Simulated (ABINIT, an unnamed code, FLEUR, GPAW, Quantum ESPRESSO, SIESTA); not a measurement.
## One structure in several programs: ZnO (P6_3mc, 4 atoms in the cell)

Self-consistent single point, at a second geometry (lattice scaled by 0.98). First geometry:

```
ZnO
1.0
    3.23735     0.00000     0.00000
   -1.61868     2.80363     0.00000
    0.00000     0.00000     5.22206
Zn O
2 2
Cartesian
  1.61868   0.93454   2.61411
  0.00000   1.86909   0.00308
  1.61868   0.93454   4.59395
  0.00000   1.86909   1.98292
```

Shared settings, as the unnamed code writes them: kpoints.mp_grid.grid = 8 8 5; scf.occupations.method = fermi_dirac; scf.occupations.width = 0.02 eV. Potentials and cutoffs stand in the table.

```json
[
 {"code": "SIESTA", "model": "GGA PBE, numerical atomic orbitals DZP, PseudoDojo PBE standard norm-conserving potentials (rewritten from UPF to PSML)", "ΔF from the first geometry (meV/atom)": "18.8", "pressure (GPa)": "10.16", "gap on the mesh (eV)": "1.236", "cutoff": "grid 300 Ry"},
 {"code": "GPAW", "model": "PBE, GPAW PAW datasets PBE (gpaw-data 1.0.1)", "ΔF from the first geometry (meV/atom)": "47.3", "pressure (GPa)": "–", "gap on the mesh (eV)": "0.876", "cutoff": "950 eV"},
 {"code": "FLEUR", "model": "PBE, all-electron FLAPW (FLEUR), scalar-relativistic valence", "ΔF from the first geometry (meV/atom)": "43.2", "pressure (GPa)": "–", "gap on the mesh (eV)": "0.909", "cutoff": "Kmax 4.7 1/bohr"},
 {"code": "unnamed code", "model": "PBE, default PAW files", "ΔF from the first geometry (meV/atom)": "45.9", "pressure (GPa)": "15.31", "gap on the mesh (eV)": "0.886", "cutoff": "default"},
 {"code": "Quantum ESPRESSO", "model": "PBE, GBRV 1.5 ultrasoft (PBE) pseudopotentials", "ΔF from the first geometry (meV/atom)": "49.5", "pressure (GPa)": "16.29", "gap on the mesh (eV)": "0.908", "cutoff": "50 Ry"},
 {"code": "ABINIT", "model": "PBE, PAW (JTH v2.0 PBE PAW)", "ΔF from the first geometry (meV/atom)": "44.7", "pressure (GPa)": "15.36", "gap on the mesh (eV)": "0.879", "cutoff": "30 Ha"}
]
```

A dash marks a value that a program does not give, or that is left out as unsure.

Gaps are read on the mesh.

The spread over the programs that give each value: ΔF from the first geometry within 30.7 meV/atom; pressure within 6.13 GPa; gap on the mesh within 0.360 eV.

SIESTA uses small atom-centred bases, whose incompleteness enters pressures, forces and empty levels differently from a plane-wave cutoff. FLEUR treats all electrons, but the usual bases taken here (sphere radii, linearisation, local orbitals, empty states) were not tested for convergence, so the values are no reference for the others. The unnamed code's pressure is given at a fixed set of plane waves, as the other plane-wave codes print theirs; with its correction for the finite basis it is 16.09 GPa (the shift of 0.78 GPa shows how far the cutoff is from converged). The pressure of GPAW is left out: its cutoff lies under the one at which its stress was checked. In the pressure, SIESTA (by 5.20) lies more than 1 GPa from the median of the plane-wave programs. In the gap, SIESTA (by 0.354) lies more than 0.12 eV from the median of the plane-wave programs.

The starting cell comes from a database of computed structures (which also holds hypothetical and non-ambient phases and stackings), without a prior relaxation at this level. For this run, on top of that: lattice scaled by 0.98.

Left out of this page: CP2K (unsound by tests on forces, stress, charge or solver warnings).

Keys are those of the unnamed code.
